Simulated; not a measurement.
Structures of equal composition on the (100) surface of rock-salt TiN: Mo on all Ti sites of the second plane; Mo on all Ti sites of the top plane. The slabs share one bottom face, and each structure is named by its start. These are constructed structures in small cells; real faces may alloy, dewet or reconstruct in larger ones, and not all known structures of the face are among them. Slabs of about 13 Å, Fermi-Dirac smearing of 0.1 eV. Bottom of the slabs: a bare face, its two planes held. Relaxed from the named starts with such symmetry as they have, on meshes of like density; energies extrapolated to zero smearing; spin only where a row says so; no spin-orbit coupling, no U. Brackets mark spin-polarised runs, whose order is one that fits the cell.

Level of theory: PBE (plane waves to 420 eV, PAW).

Task: Rank these by energy per 1x1 cell (lowest first), as PBE gives it.

Result: Mo on all Ti sites of the top plane (0.000 eV), Mo on all Ti sites of the second plane (0.104 eV)
